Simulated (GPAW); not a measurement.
How far to go with the SCF threshold: PbI2 (P3m1, 3 atoms in the cell)

```
PbI2
1.0
    2.29140    -3.96882     0.00000
    2.29140     3.96882     0.00000
    0.00000     0.00000     7.01490
Pb I
1 2
Direct
  0.00000   0.00000   0.00713
  0.33333   0.66667   0.26800
  0.66667   0.33333   0.73200
```

Computed with PBE, GPAW PAW datasets PBE (gpaw-data 1.0.1) (plane waves; GPAW 25.7.0).

Base settings: mode = pw; ecut = 550 eV; xc = PBE; kpts = 3 3 2; mesh shift (steps) = 0 0 0; occupations.name = fermi-dirac; occupations.width = 0.01 eV; nbands = -4; convergence.forces = 0.001 eV/Å; convergence.bands = -2.

In this ladder: convergence.forces = default. Moved along: convergence.density, convergence.eigenstates.

The mesh stays at the base's, so the ladder's end is converged at best in this setting alone.

Only quantities that move along the ladder and can be compared are tabulated.

The count of work is k-points × plane waves × bands × iterations; it is no time. 

The starting cell has typed, rounded lattice constants, without a prior relaxation at this level. Its lattice was rescaled by up to half a per cent. One atom was moved a little off its site on purpose.

```tsv
convergence.energy	largest difference of a force vector from the last step's (eV/Å)	count of work / last
0.004 eV/electron	0.039	0.20
0.0004 eV/electron	0.004	0.25
4e-05 eV/electron	0.001	0.34
4e-06 eV/electron	0.001	0.36
4e-07 eV/electron	0.001	0.38
4e-08 eV/electron	0.000	0.52
4e-09 eV/electron	0.000	0.59
4e-10 eV/electron	0.000	0.67
4e-12 eV/electron	0.000	0.78
4e-14 eV/electron	0.000	1.0
```

Coarsest convergence.energy that holds the forces within 0.02 eV/Å of the last step, with all finer ones: 0.0004 eV/electron, at 0.25 of the last step's count of work; the step before is off by 0.039 eV/Å.
